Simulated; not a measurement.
Reference: AgBr (Fm-3m), PBEsol, rigid bands (plane waves, PAW, scalar-relativistic); axes and stresses refer to this cell.

```
AgBr
1.0
    0.00000     2.83705     2.83705
    2.83705     0.00000     2.83705
    2.83705     2.83705     0.00000
Ag Br
1 1
Direct
  0.00000   0.00000   0.00000
  0.50000   0.50000   0.50000
```

The hole conductivity mass comes out as 0.60 mₑ and the Seebeck coefficient, n-type 1e19 cm⁻³ is -109 μV/K. The band gap is 0.50 eV.

Q: Change: spin-orbit coupling switched on. What happens to hole conductivity mass, Seebeck coefficient, n-type 1e19 cm⁻³, band gap?

A: hole conductivity mass grows to 0.64 mₑ; Seebeck coefficient, n-type 1e19 cm⁻³ moves little, to -109 μV/K; band gap drops to 0.42 eV.

Masses are for dilute carriers at 300 K, harmonic means over directions unless an axis is named. Seebeck coefficients are for the stated density at 300 K, with one relaxation time for all states and whether or not that doping can be reached. Spin-orbit coupling is left out unless a row names it; here it raises the hole conductivity mass only slightly.
